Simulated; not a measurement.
**Response to strain in CsPbBr3**

Start from CsPbBr$_{3}$ in the cubic perovskite structure (space group Pm-3m, No. 221; a = 6.0028 Å). Axes: x, y, z lie along the cube axes.

Strains are applied to the cell and any free atomic positions relax.

Levels (PAW): PBE (420 eV, no spin-orbit coupling); PBEsol (420 eV, scalar-relativistic without spin-orbit coupling).

The base cell above is that of PBE; each level relaxes its own structures.

```json
[
 {"case": "isotropic strain −4.86 %", "shift of the gap caused by the change, PBE": "-0.64 eV", "shift of the gap caused by the change, PBEsol": "[?]"},
 {"case": "uniaxial strain ε_xx = +4.18 %", "shift of the gap caused by the change, PBE": "-0.03 eV", "shift of the gap caused by the change, PBEsol": "[?]"},
 {"case": "tensor shear ε_yz = +0.86 %", "shift of the gap caused by the change, PBE": "-0.02 eV", "shift of the gap caused by the change, PBEsol": "-0.03 eV"}
]
```

Task: Some entries are withheld; estimate them.

Result: 
- isotropic strain −4.86 %, shift of the gap caused by the change, PBEsol: -0.75 eV
- uniaxial strain ε_xx = +4.18 %, shift of the gap caused by the change, PBEsol: -0.02 eV

The two levels differ by at most about 0.12 eV. Near ties aside, they put the cases in the same order.

Spin-orbit coupling, missing from the scalar runs, can matter with Pb. Whether these cells are dynamically stable was not tested. Many cubic perovskites are stable only at high temperature; tilts and polar distortions were not tested. This is not the structure that CsPbBr3 has at room temperature and ambient pressure.
